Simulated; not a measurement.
The starting structures come from a database of crystals and need not be the phases stable at ambient conditions.

Given:

```
CELL_PARAMETERS angstrom
      4.70860     0.00000     0.00000
      0.00000     4.70860     0.00000
      0.00000     0.00000     4.70860
ATOMIC_POSITIONS crystal
  Si 0.83758 0.66242 0.66242
  Si 0.66242 0.33758 0.16242
  Si 0.33758 0.83758 0.33758
  Si 0.16242 0.16242 0.83758
  Ru 0.12941 0.37059 0.37059
  Ru 0.37059 0.62941 0.87059
  Ru 0.62941 0.12941 0.62941
  Ru 0.87059 0.87059 0.12941
```

Space group of this cell: P2_13. The cell is taken as given; by r2SCAN its mean pressure is -0.6 GPa.

The numbers are results of r2SCAN (plane waves, PAW), not measurements.

The current runs along the normal of the first two printed vectors; no spin-orbit coupling. Scaled by the factor s: the length along the current (ions clamped). The meshes follow the cell: 6×6×8 and 6×6 across at s = 0.97, 6×6×6 and 6×6 across at s = 1.00, 6×6×6 and 6×6 across at s = 1.03. κ is the smallest value among the wavevectors of the mesh across, at the energy nearest mid-gap on a grid of 0.05 eV, so small changes in it are rough.

```csv
s,mean pressure (GPa),slowest mid-gap decay constant κ (1/Å)
0.97,8.1,?
1.00,-0.6,0.128
1.03,-7.6,0.095
```

### Question
Take the slope of the slowest mid-gap decay constant κ against ln s from the two given rows, extrapolate to s = 0.97, and say what the run there gives.

### Answer
Slope = (0.095 − 0.128) / ln 1.03 = -1.12 1/Å. The line gives 0.128 + (-1.12) × ln 0.97 = 0.162 1/Å. The run gives 0.135 1/Å, 0.027 1/Å under the line, 79 % of the predicted step. The slowest state lies at the zone centre of the mesh across at s = 1.00 but at other wavevectors in both strained cells, so the line doesn't follow one state.
